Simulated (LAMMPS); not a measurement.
System: a symmetric tilt boundary about [001] in Cu (fcc), boundary plane (510) of one grain on (5-10) of the other.

Level of theory: classical force field (static), pair style eam/alloy, file AlCu.eam.alloy; code LAMMPS.

Starting crystal:

```
Cu
1.0
    3.61473     0.00000     0.00000
    0.00000     3.61473     0.00000
    0.00000     0.00000     3.61473
Cu
4
Cartesian
  0.00000   0.00000   0.00000
  0.00000   1.80736   1.80736
  1.80736   0.00000   1.80736
  1.80736   1.80736   0.00000
```

Problem. What does the simulation give for the disorientation (full cubic symmetry), the largest excess energy of an atom?

Solution. disorientation (full cubic symmetry): 22.62 °; largest excess energy of an atom: 0.30 eV.
